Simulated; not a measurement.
Gap of an H-capped wurtzite AlN nanowire along [0001], 12 atoms a period besides the caps at several levels, all on one geometry.

Levels: PBE (plane waves to 420 eV, PAW); r2SCAN (plane waves to 500 eV, PAW); HSE06 run with an electronic-structure code. Unmarked values and the geometry are of the first. Mesh 1×1×6. No spin polarisation. One-dimensional cell, images about 11 Å apart. An idealised model, cut from the bulk lattice. It keeps the symmetry and period of its start, so it need not be a minimum against all distortions. HSE06 ran on a 1×1×4 mesh and at PBE's edge points.

```tsv
level	gap (eV)
PBE	5.64
r2SCAN	___
HSE06	6.92
```

### Question
What belongs in the gaps?

### Answer

- r2SCAN, gap (eV): 6.34
